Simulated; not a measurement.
Consider Nb vacancy in NbP (I4_1md), neutral cell. All values below come from PBE, PAW (plane waves to 420 eV).

48-site cell at the relaxed PBE lattice, a 2×2×2 k-point mesh shifted by half a step, smearing 0.10 eV, spin-restricted, no finite-size correction. Static, classical nuclei. Forms of the defect that were not tried may lie lower. The start lies 0.070 eV above the lowest site run (PBE). All Nb sites are equivalent in the perfect crystal, so the start and end should be equal in energy: their difference, and that between the forward and backward barriers, is an artefact of the 3×2×1 cell, which breaks the fourfold screw symmetry.

Barriers: single points on a 3×4×3 k-point mesh shifted by half a step at the bands' geometries (they differ from the bands' own by up to 0.10 eV, and are uncertain by about as much).

The step: a nearby Nb atom hops onto the vacant site; the atom moves 3.33 Å along (0.00, -0.51, -0.25) of the unit cell; the moving atom starts with neighbours 2 Nb at 3.26; 4 P at 2.54, 2 P at 2.56 Å and ends with P at 2.52, 3 P at 2.54, 2 P at 2.57 Å.

**Question.** What is the computed migration barrier of this step (PBE, PAW)?

**Answer.** 3.05 eV forward and 3.12 eV backward. At the saddle the moving atom has neighbours Nb at 2.72; P at 2.36, P at 2.40, P at 2.61, P at 2.67, P at 2.82, P at 2.91 Å. The saddle point's order was not checked.
